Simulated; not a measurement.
Consider a 16-atom cell of (Zn,Hg)Se started in the zinc blende structure, site fractions Zn 0.750, Hg 0.250, short-range order -0.11 among the nearest mixed sites of the first mixed sublattice (0 is random, a negative value favours unlike neighbours), space group Amm2 at the end, an ordered arrangement that its symmetry holds. Its start:

```
CELL_PARAMETERS angstrom
      0.00000     5.86870     5.86870
      5.87735    -0.00379     5.87249
      5.87735     5.87249    -0.00379
ATOMIC_POSITIONS crystal
  Zn 0.99918 0.99551 0.00613
  Hg 0.00457 0.99543 0.49543
  Zn 0.99846 0.50154 0.00154
  Zn 0.99918 0.50613 0.49551
  Zn 0.49918 0.99551 0.00613
  Hg 0.50457 0.99543 0.49543
  Zn 0.49846 0.50154 0.00154
  Zn 0.49918 0.50613 0.49551
  Se 0.13148 0.13349 0.10354
  Se 0.11004 0.13996 0.63996
  Se 0.12559 0.62441 0.12441
  Se 0.13148 0.60354 0.63349
  Se 0.63148 0.13349 0.10354
  Se 0.61004 0.13996 0.63996
  Se 0.62559 0.62441 0.12441
  Se 0.63148 0.60354 0.63349
```

The mixing enthalpy is taken against the end members in the zinc blende type, relaxed in the same cell and mesh.

Level of theory: PBE (plane waves to 420 eV, PAW). Scalar-relativistic, without spin–orbit coupling; with elements this heavy it can move edges by tenths of an eV. Its k-point mesh 4×4×4, Fermi–Dirac width 0.01 eV.

| end member | weight | volume per atom (Å³) | PBE gap (eV) |
|---|---|---|---|
| ZnSe | 0.750 | 23.56 | 1.15 |
| HgSe | 0.250 | 30.67 | 0.00 |

Q: Predict the alloy's volume, bond lengths, mixing enthalpy and gap.

A: 
- volume per atom = 25.21 Å³
- Se–Zn bonds (within 1.22 times the sum of covalent radii) = 2.504 Å on average, from 2.467 to 2.535 (24)
- Hg–Se bonds (within 1.22 times the sum of covalent radii) = 2.655 Å on average, from 2.652 to 2.658 (8)
- mixing enthalpy per site of the mixed sublattice = 43 meV
- departure of the mean lattice parameter from Vegard's line = under 0.15 %, inside the noise of the relaxations
- PBE gap over the mesh and listed points off it = 0.32 eV
